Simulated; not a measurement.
Coverage and cell size: Cl on the 1x1 (001) (indexed on the two-atom tetragonal cell) surface of TiAl (cut with top plane Ti), one adsorbate a cell. Energies against ½ Cl2(g), without zero-point or thermal terms. The slab has five atomic planes, the lowest two fixed. Symmetry holds Cl laterally at each site, so the bridge and top sites need not be minima.

Method: PBE (plane waves to 420 eV, PAW).

| site, area an adsorbate | atoms | E_ads (eV) | height (Å) | Δ work function (eV) | rough cost |
|---|---|---|---|---|---|
| bridge Ti-Ti (span 2.8 Å), 8 Å² | 6 | -2.46 | 1.86 | 0.50 | roughly 110 core-seconds |
| bridge Ti-Ti (span 2.8 Å), 32 Å² | 21 | ___ | 2.04 | -0.13 | roughly 5 core-minutes |
| hollow Ti-Ti-Ti-Ti over Al at depth 1.9 Å, 8 Å² | 6 | -2.67 | 1.55 | ___ | around 50 core-seconds (rough) |
| hollow Ti-Ti-Ti-Ti over Al at depth 1.9 Å, 32 Å² | 21 | -3.70 | 1.68 | ___ | roughly 2.5 core-minutes |
| top Ti, 8 Å² | 6 | -1.83 | 2.17 | 1.22 | about 60 core-seconds (a rough figure) |
| top Ti, 32 Å² | 21 | -2.92 | 2.34 | 0.10 | roughly 4 core-minutes |

Q: What belongs in the gaps?

A: 
- bridge Ti-Ti (span 2.8 Å), 32 Å², E_ads (eV): -3.35
- hollow Ti-Ti-Ti-Ti over Al at depth 1.9 Å, 8 Å², Δ work function (eV): -0.36
- hollow Ti-Ti-Ti-Ti over Al at depth 1.9 Å, 32 Å², Δ work function (eV): -0.34
